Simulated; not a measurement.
## Response to strain in MoTe2

The reference is MoTe2 (space group P6_3/mmc, No. 194; a = 3.497 Å, c = 13.696 Å; layered, stacked along the Cartesian z axis). Axes: x lies along a and z along c of the hexagonal cell.

Strains are applied to the cell and any free atomic positions relax.

Computed with PBE-D3(BJ), no spin-orbit coupling.

Notes on the quantities. energy relative to the base: free energy F.

```tsv
change	energy relative to the base	band gap
base	0 meV/atom	0.60 eV
uniaxial strain ε_xx = +0.60 %	[?]	0.60 eV
uniaxial strain ε_xx = +1.20 %	+1.4 meV/atom	0.60 eV
uniaxial strain ε_xx = +1.80 %	[?]	0.60 eV
uniaxial strain ε_xx = +2.40 %	+5.4 meV/atom	0.59 eV
uniaxial strain ε_xx = +3.00 %	+8.3 meV/atom	0.59 eV
```

### Question
Fill in the withheld entries from the trend.

### Answer

- uniaxial strain ε_xx = +0.60 %, energy relative to the base: +0.4 meV/atom
- uniaxial strain ε_xx = +1.80 %, energy relative to the base: +3.1 meV/atom

Spin-orbit coupling, missing from the scalar runs, can matter with Te. Stability against distortions was not tested. The program warned that a D3 coordination switch lies within reach, so dispersion energies are less smooth here.
